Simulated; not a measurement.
Hexagonal diamond (lonsdaleite, C) under load (space group P6_3/mmc), r2SCAN, rigid bands. Condition of this run: uniaxial stress along c of 11 GPa (compression positive) (the target of the relaxation). Band gap 3.55 eV, N_c = 1.17e19 cm⁻³ and N_v = 1.79e19 cm⁻³ at 300 K, conductivity masses along z (a = (2.50, 0.00, 0.00) Å; b = (-1.25, 2.16, 0.00) Å; c = (0.00, 0.00, 4.13) Å) of 0.264 mₑ (electrons) and 0.628 mₑ (holes). Take k_BT = 0.02585 eV.

**Question.** What built-in voltage has an abrupt junction with N_A = 1e16 and N_D = 1e17 cm⁻³, all dopants ionised?

**Answer.** V_bi = E_g/e − (k_BT/e) ln(N_c N_v/(N_A N_D)) = 3.55 − 0.02585 × 12.25 = 3.23 V, for the computed gap.

**Question.** Find the intrinsic carrier density and the intrinsic Fermi level.

**Answer.** n_i = √(N_c N_v) exp(−E_g/2k_BT) = 1.45e19 × exp(−68.66) = 2.2e-11 cm⁻³. The level lies (k_BT/2) ln(N_v/N_c) = 5 meV from mid-gap (positive towards the conduction band). Each 0.1 eV added to the gap lowers n_i by a factor of 6.9.

**Question.** What thermal injection velocity √(2k_BT/πm) limits a ballistic channel along the direction named?

**Answer.** 1.05e7 cm/s for electrons and 6.79e6 cm/s for holes, a ratio of √(m_h/m_e) = 1.54, for dilute carriers.

Rigid bands with the computed gap; masses take one relaxation time for all states. Spin-orbit coupling is left out. Geometry: cell and atoms relaxed with PBEsol.
